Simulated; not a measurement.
AlAs with two functionals, Al → Ga

Base system: AlAs in the zinc blende structure (space group F-43m, No. 216; a = 5.728 Å).

(Cell as relaxed with PBE.)

Levels (PAW): PBE (420 eV, no SOC); PBEsol (420 eV, no SOC).

Each level relaxes its own structure.

```csv
base,PBE,PBEsol
volume per atom,23.50 Å³,22.84 Å³
lattice parameter a,5.728 Å,5.675 Å
band gap,1.50 eV,1.34 eV
```

Perturbation: full substitution Al → Ga; the structure is relaxed again.

| quantity | PBE | PBEsol |
|---|---|---|
| band gap | 0.16 eV | 0.42 eV |
| shortest interatomic distance | 2.488 Å | 2.450 Å |
| gap character | direct at Γ | direct at Γ |

PBE's band gap lies 0.26 eV below PBEsol's; PBE's shortest interatomic distance lies 0.038 Å above PBEsol's (1.5 %); the two agree on the gap character. Neither level is exact; PBEsol is the comparison here, not a measurement.

No phonon test of stability was made. A zero or small gap of GaAs can be the functional's error rather than a property of the material.
